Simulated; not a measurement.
Start from an 8-atom supercell of CdSe in the zinc blende structure (space group F-43m, No. 216; a = 6.196 Å) at its relaxed geometry.

All numbers come from PBE, PAW, 420 eV (no spin-orbit coupling).

Base values:

- Pressure: 0.0 GPa

Perturbation: a neutral Cd interstitial in the tetrahedral hole between four Se atoms (started 2.68 Å from the nearest host atom), atoms relaxed at fixed cell, starting from a slightly rattled geometry.

Question: What does the calculation give for the pressure after the change?

Answer: The pressure goes from zero to 6.5 GPa.

Question: What happens to the largest displacement of a host atom from its site in the perfect cell?

Answer: The largest displacement of a host atom from its site in the perfect cell amounts to about 0.1 Å.

Question: Estimate the distance from the added atom to its four Se neighbours after relaxation.

Answer: The four Se neighbours end up 2.80 Å from the added atom, which stays in its tetrahedral hole.

The cell is small, so the values are those of an ordered compound at a high defect concentration; dilute-limit values will differ. A case with no gap was solved on a k-mesh chosen for an insulator, which is coarse for it. Seeded moments were not kept for Cd interstitial (started 2.68 Å from the nearest host atom). The defect cell is spin-polarised and ends with 0.2 μB, a fractional moment that hangs on the mesh and smearing.
